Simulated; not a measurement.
ZnGeP2: response to strain

The reference is ZnGeP$_{2}$ in the chalcopyrite structure (space group I-42d, No. 122).

```xyz
8
Lattice="-2.7499 2.7499 5.4224 2.7499 -2.7499 5.4224 2.7499 2.7499 -5.4224" Properties=species:S:1:pos:R:3 pbc="T T T"
Zn     0.0000     0.0000     0.0000
Zn     0.0000     2.7499     2.7112
Ge     0.0000     0.0000     5.4224
Ge     2.7499     0.0000     2.7112
P      1.3564     1.3750     6.7780
P      1.3750    -1.3564     4.0668
P      1.3936     1.3750     1.3556
P      1.3750     4.1063    -1.3556
```

Cartesian axes are those of the cell as printed.

Strains are applied to the cell and any free atomic positions relax.

Computed with plane-wave PAW DFT at the PBE level (unnamed code 420 eV), scalar-relativistic without spin-orbit coupling.

Notes on the quantities. pressure: mean of the normal stresses, compression positive; energy relative to the base: free energy F; band gap: an upper bound: an edge found on the path is not a true extremum; the base alone.

```json
[
 {"case": "base", "pressure": "0.00 GPa", "energy relative to the base": "0 meV/atom", "band gap": "1.14 eV", "volume per atom": "20.50 Å³"},
 {"case": "tensor shear ε_xz = +1.20 %", "pressure": "0.02 GPa", "energy relative to the base": "+2.3 meV/atom", "band gap": "0.97 eV", "volume per atom": "20.50 Å³"},
 {"case": "tensor shear ε_xz = +2.00 %", "pressure": "0.05 GPa", "energy relative to the base": "+6.4 meV/atom", "band gap": "0.84 eV", "volume per atom": "20.49 Å³"},
 {"case": "tensor shear ε_xz = +1.60 %", "pressure": "0.04 GPa", "energy relative to the base": "+4.1 meV/atom", "band gap": "0.91 eV", "volume per atom": "20.50 Å³"},
 {"case": "tensor shear ε_xz = +0.40 %", "pressure": "0.00 GPa", "energy relative to the base": "+0.3 meV/atom", "band gap": "1.10 eV", "volume per atom": "20.50 Å³"},
 {"case": "tensor shear ε_xz = +0.80 %", "pressure": "0.01 GPa", "energy relative to the base": "+1.0 meV/atom", "band gap": "1.04 eV", "volume per atom": "20.50 Å³"}
]
```

Gaps are Kohn–Sham eigenvalue differences; semilocal functionals usually give less than the measured gap. No phonon test of stability was made.
